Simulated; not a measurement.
MgGa₂O₄ as an ordered normal spinel (Mg on the tetrahedral, Ga on the octahedral sites; the real material is largely inverse); conventional cell a = 8.360 Å, b = 8.360 Å, c = 8.360 Å, α = 90.00°, β = 90.00°, γ = 90.00°.

The cell was generated from a structure type, relaxed within its symmetry, and need not be the phase found at ambient conditions. Dynamical quadrupoles are not included in the interpolation of the phonons between the solved wave vectors.

### Question
By how much do the lattice constants and the volume change from 300 K to 775 K (quasi-harmonic approximation, PBEsol), and how far does the bulk modulus soften?

### Answer
a by 0.44 %, the volume by 1.32 %; B_T goes from 167 to 154 GPa. No phase change or melting is allowed for: the numbers belong to this structure as given.

The PAW data sets were generated under PBE and serve the other functionals too.
